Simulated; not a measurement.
WSe2, response to strain

The parent structure is WSe2 (space group P6_3/mmc, No. 194; a = 3.2790 Å, c = 12.7862 Å; layered, stacked along the Cartesian z axis). Axes: x lies along a and z along c of the hexagonal cell.

Strains are applied to the cell and any free atomic positions relax; under biaxial strain the out-of-plane vector relaxes too.

Method: PBE-D3(BJ) (PAW; 420 eV plane waves; scalar-relativistic without spin-orbit coupling).

Candidates:
(a) biaxial strain +0.60 %, plane normal [001], relaxed out of plane
(b) biaxial strain +1.80 %, plane normal [001], relaxed out of plane
(c) biaxial strain +1.20 %, plane normal [001], relaxed out of plane

Problem. Order them by out-of-plane strain, highest first.

Solution. (a) biaxial strain +0.60 %, plane normal [001], relaxed out of plane (-0.23 %), (c) biaxial strain +1.20 %, plane normal [001], relaxed out of plane (-0.45 %), (b) biaxial strain +1.80 %, plane normal [001], relaxed out of plane (-0.67 %)

No phonon test of stability was made.
